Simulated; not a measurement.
Given:

```xyz
10
Lattice="5.8907 0.0000 0.0084 2.9325 5.1089 0.0084 2.9208 -1.7196 5.1444" Properties=species:S:1:pos:R:3 pbc="T T T"
Ba    10.2943     2.5498     3.9591
Ba     1.4498     0.8395     1.2020
La     4.4058    -0.8598     2.5764
Nb     4.4116     2.5544     0.0084
O      6.2468     0.2062     3.5961
O      5.4972     3.1831     1.5651
O      8.9775     0.1724     4.2496
O      2.7666     3.2168     0.9115
O      4.1671     0.7980     0.9115
O      7.5769     2.5912     4.2496
```

No spin polarisation.

All numbers come from PBEsol, PAW, 420 eV (no SOC). k-mesh 7×7×7 (Γ-centred); smearing 0.05 eV (Fermi–Dirac).

Predict the pressure, band gap, space group and gap character.


* **Pressure (mean of the normal stresses, compression positive)**: 2.66 GPa
* **Band gap**: 3.05 eV
* **Space group**: C2/m (No. 12)
* **Gap character**: indirect, A → Y₂

The cells carry an imposed strain or load. Stability against distortions was not tested. The cell was made from Ba₂LaNbO₆ (space group C2/m, No. 12) by this change: biaxial strain −2.26 %, plane normal [001], relaxed out of plane.
